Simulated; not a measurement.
## AlAs: alloy series

Consider AlAs in the zinc blende structure (space group F-43m, No. 216).

AlAs is modelled in the cubic space group F-43m (No. 216), the zinc blende structure, Pearson symbol cF8. Cell: a = b = c = 5.6747 Å, α = β = γ = 90.00°. As on 4c is surrounded by 4 Al at 2.457 Å (tetrahedral). Al on 4a is surrounded by 4 As at 2.457 Å (tetrahedral). (Neighbours: up to the widest gap in distance over summed covalent radii, below 1.35, at either atom; cation-cation and far metal-metal contacts left out.)
(The calculation used a cell of 2 atoms; values per cell refer to that cell.)

The other end (x = 1) is GaAs in the zinc blende structure (space group F-43m, No. 216): 22.65 Å³/atom, gap 0.42 eV.

Ga replaces a fraction x of Al; each row is one arrangement (x, atoms in the cell, starting space group or random), fully relaxed.

Levels (PAW): PBEsol (420 eV, scalar-relativistic without spin-orbit coupling); HSE06 (420 eV, no spin-orbit coupling).

Band gaps by level, all at the geometries relaxed with PBEsol:

| case | PBEsol | HSE06 |
|---|---|---|
| base | 1.34 eV | 2.09 eV |
| x(Ga) = 0.25, 8 atoms, Amm2 | 1.07 eV | 1.95 eV |
| x(Ga) = 0.25, 8 atoms, P-43m | 1.06 eV | ___ |
| x(Ga) = 0.25, 8 atoms, P-4m2 | 1.33 eV | ___ |
| x(Ga) = 0.667, 6 atoms, Imm2 | 0.89 eV | ___ |
| x(Ga) = 0.75, 8 atoms, Amm2 | 0.64 eV | ___ |

What belongs in the blanks?


- x(Ga) = 0.25, 8 atoms, P-43m, HSE06: 1.91 eV
- x(Ga) = 0.25, 8 atoms, P-4m2, HSE06: 2.07 eV
- x(Ga) = 0.667, 6 atoms, Imm2, HSE06: 1.85 eV
- x(Ga) = 0.75, 8 atoms, Amm2, HSE06: 1.59 eV

Single points use the geometry relaxed with PBEsol. HSE06 was sampled on its mesh, a few special points and the semilocal edge points, so its gap is an upper bound. Each cell is one ordered arrangement of few atoms, which overstates ordering effects compared with a random alloy. No phonon test of stability was made.
